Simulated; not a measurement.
A short convergence ladder for PbF2 (I4mm, 3 atoms in the cell)

```xyz
3
Lattice="0.0000 2.9552 2.9552 2.9552 0.0000 2.9552 2.9552 2.9552 0.0000" Properties=species:S:1:pos:R:3 pbc="T T T"
Pb     0.0000     0.0000     0.0500
F      1.4776     1.4776     1.4776
F      4.4327     4.4327     4.4327
```

Base method: PBEsol, default PAW files made with PBE (plane waves).

Base settings: basis.ecutwfc = 420 eV; kpoints.mp_grid.grid = 7 7 7; hamiltonian.xc = pbesol; hamiltonian.pseudopotentials = {kind: paw} (the program's default PAW files); scf.occupations.method = fermi_dirac; scf.occupations.width = 0.02 eV.

**The width of Fermi-Dirac smearing**

The mesh stays at the base's, so the ladder's end is converged at best in this setting alone.

Only quantities that move along the ladder and can be compared are tabulated.

```tsv
scf.occupations.width	free energy less the last step's (meV/atom)	pressure (GPa)	largest difference of a force vector from the last step's (eV/Å)	gap on the mesh (eV)
1 eV	-122.17	1.40	0.014	4.433
0.5 eV	-3.43	-0.36	0.000	4.352
0.2 eV	0.00	-0.39	0.000	4.348
0.1 eV	0.00	-0.39	0.000	4.348
```

Widest scf.occupations.width that holds the gap on the mesh within 0.05 eV of the last step, with all finer ones: 0.5 eV; the step before is off by 0.085 eV.

Widest scf.occupations.width that holds the free energy within 0.5 meV/atom of the last step, with all finer ones: 0.2 eV; the step before is off by 3.4 meV/atom.

Widest scf.occupations.width that holds the pressure within 0.05 GPa of the last step, with all finer ones: 0.5 eV; the step before is off by 1.8 GPa.

On the base run: the starting cell has typed, rounded lattice constants, without a prior relaxation at this level. Its lattice was rescaled by up to half a per cent. One atom was moved a little off its site on purpose. Spin-orbit coupling is off. The program's pressure includes its estimate of the finite-basis (Pulay) stress.

Keys are those of the program.
